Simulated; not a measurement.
Start of a relaxation of (Si)9/(MgS)5 zinc blende (110) superlattice on Si (MgS held in this type, which need not be the stable form):

```
CELL_PARAMETERS angstrom
      3.86904     0.00000     0.00000
      0.00000     5.46735     0.00000
      0.00000     0.00000    27.77470
ATOMIC_POSITIONS crystal
  Si 0.00000 0.00000 0.00000
  Si 0.50000 0.25000 0.00000
  Si 0.50000 0.50000 0.06965
  Si 0.00000 0.75000 0.06965
  Si 0.00000 0.00000 0.13930
  Si 0.50000 0.25000 0.13930
  Si 0.50000 0.50000 0.20895
  Si 0.00000 0.75000 0.20895
  Si 0.00000 0.00000 0.27860
  Si 0.50000 0.25000 0.27860
  Si 0.50000 0.50000 0.34825
  Si 0.00000 0.75000 0.34825
  Si 0.00000 0.00000 0.41790
  Si 0.50000 0.25000 0.41790
  Si 0.50000 0.50000 0.48755
  Si 0.00000 0.75000 0.48755
  Si 0.00000 0.00000 0.55720
  Si 0.50000 0.25000 0.55720
  Mg 0.50000 0.50000 0.62934
  S  0.00000 0.75000 0.62934
  Mg 0.00000 0.00000 0.70397
  S  0.50000 0.25000 0.70397
  Mg 0.50000 0.50000 0.77860
  S  0.00000 0.75000 0.77860
  Mg 0.00000 0.00000 0.85323
  S  0.50000 0.25000 0.85323
  Mg 0.50000 0.50000 0.92786
  S  0.00000 0.75000 0.92786
```

Computed with PBE (plane waves to 420 eV, PAW). No spin–orbit coupling. Its k-point mesh 6×5×1, Fermi–Dirac width 0.01 eV.

Held fixed: cell quantities a, b, angles; free forces relaxed under 0.02 eV/Å.

Q: What does it relax into, and how much energy is released?

A: The energy falls by 0.806 eV, and the end has space group Pmm2, which the start had and the run cannot lower.

```
CELL_PARAMETERS angstrom
      3.86904     0.00000     0.00000
      0.00000     5.46735     0.00000
      0.00000     0.00000    27.93786
ATOMIC_POSITIONS crystal
  Si 0.00000 0.98857 0.00433
  Si 0.50000 0.23113 0.00170
  Si 0.50000 0.46368 0.07222
  Si 0.00000 0.71148 0.06993
  Si 0.00000 0.96611 0.13938
  Si 0.50000 0.21549 0.14098
  Si 0.50000 0.46565 0.20975
  Si 0.00000 0.71547 0.20902
  Si 0.00000 0.96575 0.27860
  Si 0.50000 0.21549 0.27860
  Si 0.50000 0.46565 0.34745
  Si 0.00000 0.71547 0.34818
  Si 0.00000 0.96611 0.41782
  Si 0.50000 0.21549 0.41622
  Si 0.50000 0.46368 0.48498
  Si 0.00000 0.71148 0.48727
  Si 0.00000 0.98857 0.55287
  Si 0.50000 0.23113 0.55551
  Mg 0.50000 0.52811 0.62687
  S  0.00000 0.80775 0.62687
  Mg 0.00000 0.05550 0.70284
  S  0.50000 0.32041 0.70470
  Mg 0.50000 0.55653 0.77860
  S  0.00000 0.82352 0.77860
  Mg 0.00000 0.05550 0.85437
  S  0.50000 0.32041 0.85250
  Mg 0.50000 0.52811 0.93034
  S  0.00000 0.80775 0.93034
```
